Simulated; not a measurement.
**A15 W (1 1 0) on alpha cristobalite (1 0 0) (film strained to the substrate, started from cuts of the bulks and a machine-learned relaxation)**

A periodic stack without vacuum, A15 W (1 1 0) on alpha cristobalite (1 0 0) (film strained to the substrate, started from cuts of the bulks and a machine-learned relaxation): substrate slab Si10O22, film W24, surface cells [[0, 1], [-1, 0]] and [[0, 1], [-1, 0]], film strained by -1.2 and +0.1 %, outermost planes O/O and W/W as cut, which need not be the usual terminations and can put a slab off its formula.

The start was prepared with a machine-learned potential, and the result is one local minimum, with the in-plane cell held and forces under 0.04 eV/Å; the film can end far from its bulk form.

Level of theory: PBE (plane waves to 420 eV, PAW). Spin–orbit coupling is left out; the runs are not spin-polarised. Its k-point mesh 4×5×1, Fermi–Dirac width 0.05 eV.

* **interface area**: 36.1 Å²
* **period**: 25.94 Å
* **gaps between the outermost planes at the two interfaces**: 1.82 and 1.80 Å
* **O–W contacts across the interfaces within 1.22 times the sum of covalent radii**: 4, mean 1.91 Å

```xyz
56
Lattice="7.0983 -0.0005 -0.1538 -0.0002 5.0828 -0.1139 -2.9836 -2.7550 26.0779" Properties=species:S:1:pos:R:3 pbc="T T T"
Si     4.7356     3.4785     2.0731
Si     2.9299     0.9373     2.1687
O      5.9870     3.1942     1.0512
O      3.5102     2.4258     1.8534
O      1.6349     0.6553     1.2019
O      4.1436    -0.1160     1.8935
O      5.2794     3.3866     3.6034
O      2.4540     0.8423     3.7211
Si     4.8338     3.6161     7.1733
Si     1.2330     0.5931     4.7675
Si     3.0547     1.0751     7.2684
Si    -0.5539     3.1348     4.7493
O     -1.0563     3.3073     6.2847
O      3.5971     2.5784     6.9737
O      1.8017     0.7685     6.2793
O      4.2804     0.0365     7.0134
O      0.6652     4.1676     4.4451
O      5.4110     3.5070     8.6889
O      0.0029     1.6265     4.5138
O      2.5445     0.9635     8.8076
Si     4.8122     3.8465    11.9023
Si     1.3170     0.6745     9.8326
Si     3.2822     1.3065    11.9926
Si    -0.4167     3.2164     9.8131
O     -0.8737     3.4149    11.3716
O      3.6409     2.7989    11.4502
O      1.8413     0.8748    11.3695
O      4.4325     0.2573    11.4923
O      0.8120    -0.8514     9.6029
O     -2.2002     3.8389    13.6846
O      0.0765     1.6902     9.5605
O      3.2659     1.3015    13.6233
W     -0.2458     2.6318    16.4434
W      5.0721     2.7002    18.0387
W      1.4326     0.0902    16.4644
W      3.2874     0.1592    18.1345
W      4.3363    -1.2071    15.4765
W      3.9081     1.3351    15.4291
W     -1.1508     0.1494    17.2461
W      2.3693     2.6911    17.1130
W      3.3155     2.7416    19.8629
W      1.6071     2.7804    21.7400
W      5.1214     0.2000    19.8809
W     -0.1885     0.2391    21.8359
W      0.6556    -1.0976    19.1032
W      0.6439     1.4439    19.0466
W      2.4540     0.2192    20.8462
W     -1.0759     2.7608    20.8656
W     -0.2024     2.8189    23.5518
W     -2.0025     2.8736    25.3791
W      1.6981     0.2773    23.5676
W      3.5764     0.3316    25.3150
W      4.2818    -1.0153    22.6186
W      4.2721     1.5262    22.5620
W     -1.0229     0.3014    24.4918
W      2.5560     2.8425    24.3576
```
